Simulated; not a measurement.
Starting structure for F on the 1x1 (110) surface of bcc W, one in a 2x2 cell, started at the site 'hollow W-W-W'.

```yaml
crystal:
  lattice:
    - [5.51535, 0.00000, 0.00000]
    - [-1.83845, 5.19992, 0.00000]
    - [0.00000, 0.00000, 26.00000]
  atoms:
    - { symbol: W, position: [0.25000, 0.25000, 0.37289] }
    - { symbol: W, position: [0.25000, 0.75000, 0.37289] }
    - { symbol: W, position: [0.75000, 0.25000, 0.37289] }
    - { symbol: W, position: [0.75000, 0.75000, 0.37289] }
    - { symbol: W, position: [0.00000, 0.00000, 0.45653] }
    - { symbol: W, position: [0.00000, 0.50000, 0.45653] }
    - { symbol: W, position: [0.50000, 0.00000, 0.45653] }
    - { symbol: W, position: [0.50000, 0.50000, 0.45653] }
    - { symbol: W, position: [0.25000, 0.25000, 0.54347] }
    - { symbol: W, position: [0.25000, 0.75000, 0.54347] }
    - { symbol: W, position: [0.75000, 0.25000, 0.54347] }
    - { symbol: W, position: [0.75000, 0.75000, 0.54347] }
    - { symbol: W, position: [0.00000, 0.00000, 0.62711] }
    - { symbol: W, position: [0.00000, 0.50000, 0.62711] }
    - { symbol: W, position: [0.50000, 0.00000, 0.62711] }
    - { symbol: W, position: [0.50000, 0.50000, 0.62711] }
    - { symbol: F, position: [0.18750, 0.31250, 0.68403] }
```

Computed with PBE (plane waves to 420 eV, PAW).

Set-up: 17 atoms, 6.6 Å thick at the start under the adsorbate (thin: gaps and levels are the slab's own); mesh 6x6x1; 0.1 eV smearing; dipole correction on; 8 atoms held, the rest relaxed; held to the start's symmetry, so lower structures may exist; no spin, no spin-orbit, no U, no dispersion correction. Held atoms (counted from 1): 1, 2, 3, 4, 5, 6, 7, 8.

**Question.** Which atoms move most when this structure relaxes, how far, and what energy is gained?

**Answer.** the energy falls by 0.25 eV. At the end it is bonded to 3 W. In PBE this state lies 0.08 eV over the lowest of the starts that converged ('bridge W-W (span 2.8 Å)'). Moves over a fifth of the largest (Å, atoms counted from 1):

```tsv
atom	Δx	Δy	Δz
F17	-0.25	0.18	0.07
W13	0.06	-0.05	0.02
W14	-0.06	0.05	0.03
W16	0.06	-0.04	0.02
W15	0.05	-0.04	-0.04
```

Path of the relaxation:

```tsv
step	E − E_final (eV)	largest force component (eV/Å)
1	0.253	0.964
2	0.135	0.960
3	0.035	0.321
4	0.012	0.192
5	0.002	0.054
6	0.000	0.041
7	0.000	0.004
```
